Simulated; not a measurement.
**What strain tensor (xx, yy, zz, yz, xz, xy) = (−1.50, +1.77, +0.69, −0.31, +1.10, −0.96) % does to TeO2**

Base system: TeO2 (space group P4_12_12, No. 92; a = 4.8366 Å, c = 7.4692 Å). Axes: x, y, z lie along a, b, c of the conventional cell.

It is then changed as follows: strain tensor (xx, yy, zz, yz, xz, xy) = (−1.50, +1.77, +0.69, −0.31, +1.10, −0.96) %, atoms relaxed at fixed cell.

Method: PBEsol, no spin-orbit coupling. Γ-centred 6×6×4 mesh, Fermi–Dirac width 0.05 eV.

| quantity | base | changed | shift |
|---|---|---|---|
| volume per atom | 14.56 Å³ | 14.69 Å³ | +0.13 Å³ |
| space group | P4_12_12 (No. 92) | P1 (No. 1) | – |
| energy relative to the base (free energy F) | 0 meV/atom | +2.5 meV/atom | +2.5 meV/atom |
| pressure (mean of the normal stresses, compression positive) | 0.00 GPa | -0.42 GPa | -0.42 GPa |
| band gap | 2.87 eV | 2.76 eV | -0.11 eV |
| gap character | – | indirect, k = (1/3, 0, -1/4) in the run's primitive reciprocal basis → Γ–T (50 % along) | – |
| stress (xx, yy, zz, yz, xz, xy; compression positive) | – | (0.02, -0.52, -0.77, 0.17, -0.63, 1.28) GPa | – |

Spin-orbit coupling, missing from the scalar runs, can matter with Te. No phonon test of stability was made. Labels are those of the standard path for the cell's own space group.
